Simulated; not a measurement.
The parent structure is YN in the rock salt structure (space group Fm-3m, No. 225; a = 4.906 Å). Axes: x, y, z lie along the cube axes.

Method: plane-wave PAW DFT at the PBE level (unnamed code 420 eV), without spin-orbit coupling, earlier PAW set.

A first run, uniaxial strain ε_zz = −1.10 %, gives secant values C11 ≈ 340 GPa and C12 ≈ 84 GPa from its stress. A second run applies isotropic strain +0.73 %.

**Question.** What does linear elasticity predict for the bulk modulus −ΔP/(ΔV/V₀) in the second run, and what does the run give?

**Answer.** Linear elasticity: (C11 + 2 C12)/3 = 170 GPa. The run gives 150 GPa; any difference comes from nonlinear terms at these strains and numerical noise.

Stability against distortions was not tested.
